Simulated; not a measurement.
A computed series for KTaO3: response to strain

Consider KTaO₃ in the cubic perovskite structure (space group Pm-3m, No. 221; a = 3.952 Å). Axes: x, y, z lie along the cube axes.

Strains are applied to the five-atom cell, and symmetry (P4/mmm when strained) holds all atoms at their ideal sites, so polar shifts and octahedral tilts, which compressive strain can favour, are left out; under biaxial strain the out-of-plane vector relaxes too.

Calculations: LDA (PAW; 420 eV plane waves; no spin-orbit coupling).

Notes on the quantities. energy relative to the base: free energy F; pressure: mean of the normal stresses, compression positive.

```json
[
 {"case": "base", "energy relative to the base": "0 meV/atom", "shortest interatomic distance": "1.976 Å", "pressure": "-0.01 GPa", "band gap": "2.13 eV"},
 {"case": "biaxial strain −3.00 %, plane normal [001], relaxed out of plane", "energy relative to the base": "+42 meV/atom", "shortest interatomic distance": "1.917 Å", "pressure": "13.00 GPa", "band gap": "2.18 eV"},
 {"case": "biaxial strain −2.40 %, plane normal [001], relaxed out of plane", "energy relative to the base": "+26 meV/atom", "shortest interatomic distance": "1.929 Å", "pressure": "10.03 GPa", "band gap": "2.17 eV"},
 {"case": "biaxial strain −1.80 %, plane normal [001], relaxed out of plane", "energy relative to the base": "+14 meV/atom", "shortest interatomic distance": "1.940 Å", "pressure": "7.26 GPa", "band gap": "2.16 eV"},
 {"case": "biaxial strain −0.60 %, plane normal [001], relaxed out of plane", "energy relative to the base": "+1.6 meV/atom", "shortest interatomic distance": "1.964 Å", "pressure": "2.25 GPa", "band gap": "2.14 eV"}
]
```

Spin-orbit coupling, missing from the scalar runs, can matter with Ta. No phonon test of stability was made.
